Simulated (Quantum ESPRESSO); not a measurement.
# Worked example: self-consistent single point of Y2CuGe6 (Amm2, 9 atoms in the cell) in Quantum ESPRESSO

Method of the run: LDA (PZ), PSlibrary PAW (LDA) pseudopotentials (plane waves; Quantum ESPRESSO).

This input was run:

```fortran
&control
    calculation = 'scf',
    prefix = 'y2cuge6',
    outdir = './tmp',
    pseudo_dir = './',
    verbosity = 'high',
    tprnfor = .true.,
    tstress = .true.,
/
&system
    ibrav = 0,
    nat = 9,
    ntyp = 3,
    ecutwfc = 55,
    ecutrho = 385,
    occupations = 'smearing',
    smearing = 'fd',
    degauss = 0.0073499,
/
&electrons
    conv_thr = 1.0d-10,
    mixing_beta = 0.7,
/
ATOMIC_SPECIES
Y     88.9058  Y.pz-spn-kjpaw_psl.1.0.0.UPF
Cu    63.5460  Cu.pz-dn-kjpaw_psl.1.0.0.UPF
Ge    72.6300  Ge.pz-n-kjpaw_psl.1.0.0.UPF
ATOMIC_POSITIONS crystal
Y     0.00000000    0.00285000    0.00285000
Y     0.00000000    0.66887000    0.66887000
Cu    0.50000000    0.22330000    0.22330000
Ge    0.00000000    0.28357000    0.28357000
Ge    0.00000000    0.39946000    0.39946000
Ge    0.50000000    0.54415000    0.54415000
Ge    0.50000000    0.11460000    0.11460000
Ge    0.50000000    0.90021000    0.90021000
Ge    0.50000000    0.78398000    0.78398000
K_POINTS automatic
7 7 7  0 0 0
CELL_PARAMETERS angstrom
   4.09046000     0.00000000     0.00000000
   0.00000000     2.03649000    10.68140000
   0.00000000    -2.03649000    10.68140000
```

The program printed (abridged):

```
     file Y.pz-spn-kjpaw_psl.1.0.0.UPF: wavefunction(s)  4S 4P renormalized
     file Cu.pz-dn-kjpaw_psl.1.0.0.UPF: wavefunction(s)  4S 3D renormalized
     Message from routine setup:
     using ibrav=0 with symmetry is DISCOURAGED, use correct ibrav instead
     G-vector sticks info
     --------------------
     sticks:   dense  smooth     PW     G-vecs:    dense   smooth      PW
     Sum        4873    2785    853               153091    66253   11183

     bravais-lattice index     =            0
     lattice parameter (alat)  =       7.7298  a.u.
     unit-cell volume          =    1200.9065 (a.u.)^3
     number of atoms/cell      =            9
     number of atomic types    =            3
     number of electrons       =        57.00
     number of Kohn-Sham states=           35
     kinetic-energy cutoff     =      55.0000  Ry
     charge density cutoff     =     385.0000  Ry
     scf convergence threshold =      1.0E-10
     mixing beta               =       0.7000
     number of iterations used =            8  plain     mixing
     Exchange-correlation= SLA  PZ   NOGX NOGC
                           (   1   1   0   0   0   0   0)

     crystal axes: (cart. coord. in units of alat)
               a(1) = (   1.000000   0.000000   0.000000 )
               a(2) = (   0.000000   0.497863   2.611296 )
               a(3) = (   0.000000  -0.497863   2.611296 )

     reciprocal axes: (cart. coord. in units 2 pi/alat)
               b(1) = (  1.000000  0.000000 -0.000000 )
               b(2) = ( -0.000000  1.004292  0.191476 )
               b(3) = (  0.000000 -1.004292  0.191476 )

     ./Y.pz-spn-kjpaw_psl.1.0.0.UPF
     Pseudo is Projector augmented-wave + core cor, Zval = 11.0
     Shape of augmentation charge: PSQ
     Using radial grid of 1223 points,  6 beta functions with:
     Q(r) pseudized with 0 coefficients

     ./Cu.pz-dn-kjpaw_psl.1.0.0.UPF
   [... lines left out ...]
         2        Y      tau(   2) = (  0.0000000  0.6688700  0.6688700  )
         3        Cu     tau(   3) = (  0.5000000  0.2233000  0.2233000  )
         4        Ge     tau(   4) = (  0.0000000  0.2835700  0.2835700  )
         5        Ge     tau(   5) = (  0.0000000  0.3994600  0.3994600  )
         6        Ge     tau(   6) = (  0.5000000  0.5441500  0.5441500  )
         7        Ge     tau(   7) = (  0.5000000  0.1146000  0.1146000  )
         8        Ge     tau(   8) = (  0.5000000  0.9002100  0.9002100  )
         9        Ge     tau(   9) = (  0.5000000  0.7839800  0.7839800  )

     number of k points=    64  Fermi-Dirac smearing, width (Ry)=  0.0073
                       cart. coord. in units 2pi/alat
        k(    1) = (   0.0000000   0.0000000   0.0000000), wk =   0.0058309
        k(    2) = (   0.0000000  -0.1434702   0.0273537), wk =   0.0233236
        k(    3) = (   0.0000000  -0.2869405   0.0547074), wk =   0.0233236
   [... 61 lines left out ...]

     Dense  grid:   153091 G-vectors     FFT dimensions: (  50, 135, 135)

     Smooth grid:    66253 G-vectors     FFT dimensions: (  40, 100, 100)

     Initial potential from superposition of free atoms

     starting charge      56.9892, renormalised to      57.0000
     Self-consistent Calculation

     iteration #  1     ecut=    55.00 Ry     beta= 0.70
     Davidson diagonalization with overlap

---- Real-time Memory Report at c_bands before calling an iterative solver
           573 MiB given to the printing process from OS
           429 MiB allocation reported by mallinfo(arena+hblkhd)
------------------
     ethr =  1.00E-02,  avg # of iterations =  2.0

     Threshold (ethr) on eigenvalues was too large:
     Diagonalizing with lowered threshold

     Davidson diagonalization with overlap

---- Real-time Memory Report at c_bands before calling an iterative solver
           873 MiB given to the printing process from OS
           472 MiB allocation reported by mallinfo(arena+hblkhd)
------------------
     ethr =  5.35E-04,  avg # of iterations =  2.0

     total energy              =   -1706.94382669 Ry
     estimated scf accuracy    <       0.33595289 Ry

     iteration #  2     ecut=    55.00 Ry     beta= 0.70
     Davidson diagonalization with overlap

   [... lines left out ...]
------------------
     ethr =  5.89E-04,  avg # of iterations =  7.1

     total energy              =   -1707.06470340 Ry
     estimated scf accuracy    <       0.68496733 Ry

   [... 10 blocks of this kind left out ...]

     iteration # 14     ecut=    55.00 Ry     beta= 0.70
     Davidson diagonalization with overlap

---- Real-time Memory Report at c_bands before calling an iterative solver
           913 MiB given to the printing process from OS
           503 MiB allocation reported by mallinfo(arena+hblkhd)
------------------
     ethr =  1.83E-11,  avg # of iterations =  2.0

     total energy              =   -1707.15494883 Ry
     estimated scf accuracy    <          2.2E-10 Ry

     iteration # 15     ecut=    55.00 Ry     beta= 0.70
     Davidson diagonalization with overlap

---- Real-time Memory Report at c_bands before calling an iterative solver
           913 MiB given to the printing process from OS
           503 MiB allocation reported by mallinfo(arena+hblkhd)
------------------
     ethr =  3.87E-13,  avg # of iterations =  5.2
     End of self-consistent calculation

          k = 0.0000 0.0000 0.0000 (  8249 PWs)   bands (ev):

   -33.6644 -33.3093 -13.7594 -13.6926 -13.6578 -13.4239 -13.3996 -13.3339
    -3.2774  -1.9705  -1.0847   2.0097   2.3309   3.8811   4.0253   4.3893
     4.3895   5.0501   5.0521   6.3086   6.4482   6.5037   6.8341   7.3469
     7.5962   7.8133   7.8341   8.2828   8.4400  10.1501  10.7571  11.4332
    11.4457  11.5088  11.6027

     occupation numbers
     1.0000   1.0000   1.0000   1.0000   1.0000   1.0000   1.0000   1.0000
     1.0000   1.0000   1.0000   1.0000   1.0000   1.0000   1.0000   1.0000
     1.0000   1.0000   1.0000   1.0000   1.0000   1.0000   1.0000   1.0000
     1.0000   1.0000   1.0000   0.9997   0.9987   0.0000   0.0000   0.0000
     0.0000   0.0000   0.0000

          k = 0.0000-0.1435 0.0274 (  8252 PWs)   bands (ev):

   -33.6636 -33.3084 -13.7558 -13.6904 -13.6796 -13.4210 -13.3972 -13.3561
    -3.1023  -1.8100  -0.8944   1.7817   1.9693   3.6720   4.0242   4.4077
     4.4212   5.0332   5.0774   5.4203   5.9999   6.6311   6.7611   7.4034
     7.8002   7.9422   7.9542   8.6701   9.5048  10.1618  10.3245  10.4282
    11.2523  11.4401  11.4477

     occupation numbers
     1.0000   1.0000   1.0000   1.0000   1.0000   1.0000   1.0000   1.0000
     1.0000   1.0000   1.0000   1.0000   1.0000   1.0000   1.0000   1.0000
     1.0000   1.0000   1.0000   1.0000   1.0000   1.0000   1.0000   1.0000
     1.0000   1.0000   1.0000   0.9868   0.0174   0.0000   0.0000   0.0000
     0.0000   0.0000   0.0000

   [... 62 blocks of this kind left out ...]

     the Fermi energy is     9.1013 ev

!    total energy              =   -1707.15494883 Ry
     estimated scf accuracy    <          4.3E-11 Ry
     smearing contrib. (-TS)   =      -0.00528200 Ry
     internal energy E=F+TS    =   -1707.14966683 Ry

     The total energy is F=E-TS. E is the sum of the following terms:
     one-electron contribution =    -125.38148207 Ry
     hartree contribution      =      99.44952604 Ry
     xc contribution           =    -119.62052981 Ry
     ewald contribution        =    -208.69919408 Ry
   [... lines left out ...]
      -> PAW xc energy AE      =   -1467.56536105 Ry
      -> PAW xc energy PS      =     113.32794692 Ry
      -> total E_H with PAW    =     100.78895326 Ry
      -> total E_XC with PAW   =   -1473.85794393 Ry

     convergence has been achieved in  15 iterations

     Forces acting on atoms (cartesian axes, Ry/au):

     atom    1 type  1   force =     0.00000000    0.00000000    0.00002929
     atom    2 type  1   force =     0.00000000    0.00000000   -0.00150158
     atom    3 type  2   force =     0.00000000    0.00000000    0.00477131
     atom    4 type  3   force =     0.00000000    0.00000000   -0.00600185
     atom    5 type  3   force =     0.00000000    0.00000000    0.00482341
     atom    6 type  3   force =     0.00000000    0.00000000   -0.00387192
     atom    7 type  3   force =     0.00000000    0.00000000    0.00628078
     atom    8 type  3   force =     0.00000000    0.00000000    0.00396360
     atom    9 type  3   force =     0.00000000    0.00000000   -0.00849304

     Total force =     0.015053     Total SCF correction =     0.000006

          total   stress  (Ry/bohr**3)                   (kbar)     P=      -55.21
  -0.00036338   0.00000000   0.00000000          -53.46        0.00        0.00
   0.00000000  -0.00041460   0.00000000            0.00      -60.99        0.00
   0.00000000   0.00000000  -0.00034795            0.00        0.00      -51.19

   JOB DONE.
```

The run converged in 15 iterations.

The starting cell comes from a database of computed structures (which also holds hypothetical and non-ambient phases and stackings), without a prior relaxation at this level. Spin polarisation is off. With a pressure of about -6 GPa the cell is away from its equilibrium volume at this level.

Cost on one core of a shared machine: roughly 20 min.
